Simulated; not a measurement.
Start from C in the diamond structure (space group Fd-3m, No. 227; a = 3.554 Å). Axes: x, y, z lie along the cube axes.

The values are results of DFT with PBEsol, PAW potentials and a 420 eV plane-wave cutoff, no SOC, not measurements.

Base values:

* **Band gap**: 4.03 eV
* **Pressure**: 0.0 kbar

The change: strain tensor (xx, yy, zz, yz, xz, xy) = (−1.72, +0.06, +0.36, −0.31, +1.67, −0.98) %, atoms relaxed at fixed cell.

Problem. What does the calculation give for the band gap and pressure after the change?

Solution. The band gap falls by 0.506 eV, from 4.03 eV to 3.53 eV; the pressure (mean of the normal stresses, compression positive) goes from zero to 68.1 kbar.

No phonon test of stability was made.
